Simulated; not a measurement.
## Hypothetical rock salt WGe under a change: tensor shear ε_xz = +0.18 %

The parent structure is WGe in the rock salt structure (space group Fm-3m, No. 225; a = 5.122 Å; a hypothetical phase, not in the database extracts checked). Axes: x, y, z lie along the cube axes.

The change: a pure shear with ε_xz = ε_zx = 0.0018; the atoms relax in the strained cell.

The values are results of r2SCAN (plane waves to 500 eV, PAW, without spin-orbit coupling), not measurements. Γ-centred 16×16×16 mesh, Fermi–Dirac width 0.05 eV.

| quantity | base | changed | shift |
|---|---|---|---|
| volume per atom | 16.79 Å³ | 16.79 Å³ | 0.00 Å³ |
| space group | Fm-3m (No. 225) | Immm (No. 71) | – |
| shortest interatomic distance | 2.561 Å | 2.561 Å | 0.000 Å |
| energy relative to the base (free energy F) | 0 meV/atom | 0.0 meV/atom | 0.0 meV/atom |
| pressure (mean of the normal stresses, compression positive) | 0.0 GPa | 0.0 GPa | 0.0 GPa |
| band gap | zero | zero | – |
| stress (xx, yy, zz, yz, xz, xy; compression positive) (rough) | – | (0.0, 0.0, 0.0, 0.0, 0.0, 0.0) GPa | – |

Final structure:

```
CELL_PARAMETERS angstrom
      0.00461     2.56082     2.56082
      2.56543     0.00000     2.56543
      2.56082     2.56082     0.00461
ATOMIC_POSITIONS crystal
  Ge 0.00000 0.00000 0.00000
  W  0.50000 0.50000 0.50000
```

Cost of the whole job for the changed cell (relaxation, final SCF and bands): around 2.3 core-minutes (rough).

Without a gap, meshes like the base's 16×16×16 leave anisotropic stresses uncertain by several tenths of a GPa, and small strain energies with them. No phonon test of stability was made. All final runs are without spin polarisation.

The program is a code for electronic structure.
